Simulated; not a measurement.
# A computed series for BP: response to strain

Consider BP in the zinc blende structure (space group F-43m, No. 216; a = 4.520 Å). Axes: x, y, z lie along the cube axes.

Strains are applied to the cell and any free atomic positions relax; under biaxial strain the out-of-plane vector relaxes too.

Level of theory: PBEsol, no spin-orbit coupling.

Notes on the quantities. in-plane stress: mean in-plane stress (compression positive); energy relative to the base: free energy F.

```json
[
 {"case": "base", "in-plane stress": "–", "gap character": "–", "energy relative to the base": "0 meV/atom"},
 {"case": "biaxial strain −3.00 %, plane normal [001], relaxed out of plane", "in-plane stress": "+13.0 GPa", "gap character": "indirect, Γ → Γ–X (84 % along)", "energy relative to the base": "+27 meV/atom"},
 {"case": "biaxial strain −2.50 %, plane normal [001], relaxed out of plane", "in-plane stress": "[?]", "gap character": "indirect, Γ → Γ–X (84 % along)", "energy relative to the base": "[?]"},
 {"case": "biaxial strain −2.00 %, plane normal [001], relaxed out of plane", "in-plane stress": "+8.4 GPa", "gap character": "indirect, Γ → Γ–X (84 % along)", "energy relative to the base": "+12 meV/atom"},
 {"case": "biaxial strain −1.50 %, plane normal [001], relaxed out of plane", "in-plane stress": "+6.2 GPa", "gap character": "indirect, Γ → Γ–X (84 % along)", "energy relative to the base": "+6.5 meV/atom"},
 {"case": "biaxial strain +1.00 %, plane normal [001], relaxed out of plane", "in-plane stress": "-3.8 GPa", "gap character": "indirect, Γ → Γ–M (78 % along)", "energy relative to the base": "+2.8 meV/atom"},
 {"case": "biaxial strain +1.50 %, plane normal [001], relaxed out of plane", "in-plane stress": "-5.5 GPa", "gap character": "indirect, Γ → Γ–M (78 % along)", "energy relative to the base": "+6.1 meV/atom"},
 {"case": "biaxial strain +2.00 %, plane normal [001], relaxed out of plane", "in-plane stress": "-7.3 GPa", "gap character": "indirect, Γ → Γ–M (79 % along)", "energy relative to the base": "+11 meV/atom"},
 {"case": "biaxial strain +2.50 %, plane normal [001], relaxed out of plane", "in-plane stress": "-8.9 GPa", "gap character": "indirect, Γ → Γ–M (84 % along)", "energy relative to the base": "+17 meV/atom"},
 {"case": "biaxial strain +3.00 %, plane normal [001], relaxed out of plane", "in-plane stress": "-10.5 GPa", "gap character": "indirect, Γ → Γ–M (84 % along)", "energy relative to the base": "+24 meV/atom"}
]
```

Problem. Fill in the withheld entries from the trend.

Solution. 
- biaxial strain −2.50 %, plane normal [001], relaxed out of plane, in-plane stress: +10.6 GPa
- biaxial strain −2.50 %, plane normal [001], relaxed out of plane, energy relative to the base: +18 meV/atom

No phonon test of stability was made. Labels are those of the standard path for the cell's own space group.
